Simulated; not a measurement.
Consider C in the diamond structure (space group Fd-3m, No. 227).

```xyz
2
Lattice="0.0000 1.7858 1.7858 1.7858 0.0000 1.7858 1.7858 1.7858 0.0000" Properties=species:S:1:pos:R:3 pbc="T T T"
C      0.0000     0.0000     0.0000
C      0.8929     0.8929     0.8929
```

Cartesian axes are those of the cell as printed.

Method: Kohn–Sham DFT with the PBE functional, run with PAW and 420 eV plane waves, scalar-relativistic without spin-orbit coupling.

Before the change:

| Property | Value |
|---|---|
| Valley order | a point along ⟨100⟩, about 1.2 Å⁻¹ from Γ 4.13 eV |
| Valence-band top at Γ | 0.00, 0.00, 0.00 eV |

Modification: compressive biaxial strain of 2.08 % in the plane normal to [111], as in epitaxy on a mismatched substrate; the out-of-plane cell vector and the atoms relax.

What happens to the valley order?

The valley order (the lowest conduction-band minima on the path, energy above the VBM, named in the base's zone) changes from a point along ⟨100⟩, about 1.2 Å⁻¹ from Γ 4.13 eV to a point along [010], about 1.3 Å⁻¹ from Γ 4.16 eV; Γ 5.19 eV.

Estimate the effect on the out-of-plane strain.

The out-of-plane strain is +0.23 %.

What happens to the valence-band top at Γ?

The valence-band top at Γ (three highest levels, from the VBM) becomes 0.00, 0.00, -0.11 eV (base: 0.00, 0.00, 0.00 eV).

How does this affect the energy relative to the base?

The energy rises by 20 meV/atom.

The levels and masses belong to the bands next to the band gap. No phonon test of stability was made.
